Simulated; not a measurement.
AlP (R3m), r2SCAN with spin-orbit coupling, rigid bands: Condition of this run: uniaxial stress along [111] of -1 GPa (compression positive) (the target of the relaxation). band gap 1.89 eV, N_c = 1.72e19 cm⁻³ and N_v = 3.50e19 cm⁻³ at 300 K, direction-averaged conductivity masses of 0.339 mₑ (electrons) and 0.666 mₑ (holes). Take k_BT = 0.02585 eV.

**Question.** What thermal injection velocity √(2k_BT/πm) limits a ballistic channel?

**Answer.** 9.24e6 cm/s for electrons and 6.59e6 cm/s for holes, a ratio of √(m_h/m_e) = 1.40, for dilute carriers and direction-averaged masses. Under this stress the holes are heavier along [111] than across it, so their velocity depends on the channel's direction.

**Question.** Find the intrinsic carrier density and the intrinsic Fermi level.

**Answer.** n_i = √(N_c N_v) exp(−E_g/2k_BT) = 2.45e19 × exp(−36.55) = 3.3e3 cm⁻³. The level lies (k_BT/2) ln(N_v/N_c) = 9 meV from mid-gap (positive towards the conduction band). Each 0.1 eV added to the gap lowers n_i by a factor of 6.9.

**Question.** What built-in voltage has an abrupt junction with N_A = 1e16 and N_D = 1e18 cm⁻³, all dopants ionised?

**Answer.** V_bi = E_g/e − (k_BT/e) ln(N_c N_v/(N_A N_D)) = 1.89 − 0.02585 × 11.01 = 1.61 V. It follows the computed gap one for one.

Rigid, parabolic bands with the computed gap; masses take one relaxation time for all states.
